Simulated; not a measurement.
**Species added to surfaces of TiN (rock salt)**

Each row is the slab with the species less the slab without it and the species in its reference state: the bulk metal for Cs, Al, Ag and Ru, half a molecule for rows from O2, N2 or H2, and the free atom where no source is named. Negative means more stable than that reference, so a metal atom with a positive value can still be bound against the free atom. Values in eV.

Plane-wave PAW calculations with the program, its default PAW set, cutoff 420 eV, 500 eV for r2SCAN. The structures are at rest with PBE, within the held lattices; other levels are single points on them. Neutral cells; Fermi-Dirac smearing of at most 0.10 eV in the solids, energies taken to zero width. The lattices are those relaxed with PBE, so at other levels the solids can be strained, which adds to the spread. Larger cells are relaxed from a start prepared with the learned potential CHGNet, on a coarser mesh till forces fall under 0.03 eV/Å, which some starts already meet. A dispersion term (D3(BJ), or D4 for r2SCAN) was computed beside these levels and is taken off wherever the name lacks it. Nuclei at rest; no vibrational terms. The structures are the rest points that the relaxations reached, not proven lowest. The runs are scalar-relativistic, without spin-orbit coupling. No Hubbard U is applied. Spin states are those reached from the starting moments, not proven ground states. Values are for these cell sizes. Cs on TiN(100), 36 Å² cell of 8 atoms a plane, bound to 1 N and 4 Ti, above the top plane (from Cs): The state moves with the level: A has a net moment of 0.4 μB with r2SCAN and 0.0 μB with PBE. For some rows a cell is symmetric and got no random move, so less symmetric positions weren't tried.

```json
[
 {"system": "Cs on TiN(100), 36 Å² cell of 8 atoms a plane, bound to 1 N and 4 Ti, above the top plane (from Cs)", "PBE": "-0.08", "r2SCAN": "-0.19", "PBEsol": "-0.16", "RPBE": "0.03"},
 {"system": "Al on TiN(100), 81 Å² cell of 18 atoms a plane, bound to 1 N, above the top plane (from Al)", "PBE": "1.11", "r2SCAN": "1.11", "PBEsol": "1.11", "RPBE": "1.20"},
 {"system": "O on TiN(100), 72 Å² cell of 16 atoms a plane, bound to 1 Ti, above the top plane (from O2)", "PBE": "-3.02", "r2SCAN": "?", "PBEsol": "-2.84", "RPBE": "-3.03"},
 {"system": "N on TiN(100), 72 Å² cell of 16 atoms a plane, bound to 1 Ti, above the top plane (from N2); parallel moments", "PBE": "2.13", "r2SCAN": "?", "PBEsol": "2.36", "RPBE": "2.05"},
 {"system": "H on TiN(100), 72 Å² cell of 16 atoms a plane, bound to 1 N, above the top plane (from H2)", "PBE": "0.61", "r2SCAN": "0.71", "PBEsol": "0.54", "RPBE": "0.70"},
 {"system": "Ag on TiN(100), 81 Å² cell of 18 atoms a plane, bound to 1 N and 4 Ti, above the top plane (from Ag)", "PBE": "1.63", "r2SCAN": "1.85", "PBEsol": "1.95", "RPBE": "1.42"},
 {"system": "O on TiN(100), 36 Å² cell of 8 atoms a plane, bound to 1 Ti, above the top plane (from O2)", "PBE": "-2.97", "r2SCAN": "-3.26", "PBEsol": "-2.79", "RPBE": "-2.98"},
 {"system": "Ru on TiN(100), 81 Å² cell of 18 atoms a plane, bound to 1 N, above the top plane (from Ru)", "PBE": "3.25", "r2SCAN": "3.26", "PBEsol": "3.52", "RPBE": "3.13"},
 {"system": "O on TiN(100), 72 Å² cell of 16 atoms a plane, bound to 1 Ti, above the top plane", "PBE": "-6.15", "r2SCAN": "-6.16", "PBEsol": "-6.23", "RPBE": "-5.93"}
]
```

Problem. Fill in the missing entries.

Solution. 
- O on TiN(100), 72 Å² cell of 16 atoms a plane, bound to 1 Ti, above the top plane (from O2), r2SCAN: -3.32
- N on TiN(100), 72 Å² cell of 16 atoms a plane, bound to 1 Ti, above the top plane (from N2); parallel moments, r2SCAN: 1.89
